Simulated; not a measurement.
Input and output of a self-consistent single point for CrCdF6 (P1, 8 atoms in the cell) (unnamed code).

Computed with LDA (PW92), default PAW files made with PBE (plane waves; the unnamed code).

```yaml
crystal:
  lattice:
    - [2.54277, 1.46807, 4.70429]
    - [-2.54277, 1.46807, 4.70429]
    - [0.00000, -2.93614, 4.70429]
  atoms:
    - { symbol: Cr, position: [0.99987, 0.99114, 0.00323], spin: 3.0 }
    - { symbol: Cd, position: [0.49552, 0.51519, 0.48796] }
    - { symbol: F, position: [0.61351, 0.22343, 0.93242] }
    - { symbol: F, position: [0.37452, 0.79868, 0.06720] }
    - { symbol: F, position: [0.93367, 0.61487, 0.21965] }
    - { symbol: F, position: [0.06748, 0.37036, 0.78848] }
    - { symbol: F, position: [0.21228, 0.93645, 0.62330] }
    - { symbol: F, position: [0.80315, 0.04988, 0.37776] }
```
(The spins are starting values, not results.)

Reference input (self-consistent single point, DFT, LDA (PW92), plane waves, default PAW files made with PBE): basis.ecutwfc = 420 eV; kpoints.mp_grid.grid = 4 4 4; kpoints.mp_grid.shift = 0.5 0.5 0.5; hamiltonian.xc = lda; hamiltonian.pseudopotentials = {kind: paw} (the program's default PAW files); magnetization.spin_polarized = true; scf.occupations.method = methfessel_paxton; scf.occupations.width = 0.05 eV. This run's input differs from it in these lines:

Unnamed-code input:
```diff
@@ -25,3 +25,3 @@
 scf:
-  occupations: { method: methfessel_paxton, width: 0.05 eV }
+  occupations: { method: methfessel_paxton, width: 0.8 eV }
 output:
```

Log, with long lists cut:

```
SCF iter   1: F=—  HF=-16215.186144 eV  |F-HF|=—  |Δ(HF+E_count)|=         —  Δρ=9.09e-2 (↑8.57e-2 ↓9.09e-2)  dr2=2.77e1  dr2_m=4.03e-1  M=1.871 μB ∫|m|=2.032 μB  β_m=0.30  ethr=3.10e-3  ⟨swp⟩=5.9  Hψ=12050  notcnv=0
Mixer restart at iter 1: flushing history
all-band conjugate gradients solve this SCF's bands
preconditioner: auto → Kerker (q_TF=auto, 2.584 Å⁻¹)
spin=Collinear: Kerker preconditioning applied to the charge; magnetization (m = ρ↑ − ρ↓) channel mixes plain (no charge-response kernel on spin).
   [... lines left out ...]
SCF iter  16: F=—  HF=-16205.132355 eV  |F-HF|=—  |Δ(HF+E_count)|=   1.63e-8  S|Δr|=    0.00e0  Δρ=4.96e-6 (↑4.96e-6 ↓4.86e-6)  dr2=2.53e-7  dr2_m=1.08e-9  M=2.050 μB ∫|m|=2.196 μB  β_m=0.88  ethr=8.63e-10  ⟨swp⟩=1.0  Hψ=2961  notcnv=0  defer=265
SCF iter  17: F=-16205.132355 eV  HF=-16205.132355 eV  |F-HF|=1.68e-8  |Δ(HF+E_count)|=   2.69e-8  S|Δr|=    0.00e0  Δρ=2.94e-6 (↑2.94e-6 ↓2.40e-6)  dr2=2.78e-8  dr2_m=1.02e-9  M=2.050 μB ∫|m|=2.196 μB  ethr=1.32e-10  ⟨swp⟩=10.7  Hψ=12817  notcnv=0
SCF 1 converged in 17 iterations: F = -16205.132355 eV  dr2 = 2.78e-8
Stability not checked (fill_not_monotonic)
Magnetization: 2.0500 μB (39.0250 up, 36.9750 down)
Absolute magnetization: 2.2066 μB (∫|ρ↑−ρ↓|, with the PAW one-centre terms)
Spin contamination: 0.0312 ħ² per cell (⟨S²⟩ above its minimum at these occupations)
Per-site moments (μB) at R_I (Å): [(1.6257521498961807, 0.7556990922033645), (0.00037665057231512804, 0.894906577765402), (0.005646051830436612, 0.78202238735231), (0.008582377602035387, 0.7636120603799039), (0.011957112469616386, [...]
Free energy (F): -16205.132355 eV
Internal energy: -16204.896689 eV  (E = F + TS)
   [... lines left out ...]
Fermi energy:    4.340542 eV
   [... lines left out ...]
  atom   8  F     -0.31578027     0.47901110    -0.39378594
--- Stress (GPa, compression-positive) ---
       -8.319478       0.752724      -0.898844
        0.752724      -7.929097      -0.422737
       -0.898844      -0.422737      -8.706806
  P = ⅓ Tr σ = -8.3185 GPa (-83.185 kbar)
  The stress holds the Pulay correction. Without it, at fixed plane waves, as pw.x and ABINIT print it: P = -9.3673 GPa
```

The run converged in 17 iterations. Against the reference run the free energy goes down by 26.3 meV/atom, the pressure goes from -8.48 to -8.32 GPa, the largest force goes from 1.158 to 1.195 eV/Å and the size of the net moment moves little (0.25 to 0.26 μB/atom).

The starting cell comes from a database of computed structures (which also holds hypothetical and non-ambient phases and stackings), without a prior relaxation at this level. Its atoms were displaced at random from the sites of space group no. 148. With one magnetic atom in the cell only a parallel order is possible. With a pressure of about -8 GPa the cell is away from its equilibrium volume at this level. Forces in this geometry exceed 1 eV/Å. The unnamed code's pressure includes its estimate of the finite-basis (Pulay) stress. Without the estimate this run gives -9.37 GPa.

Cost on one core of a shared machine: roughly 40 s.
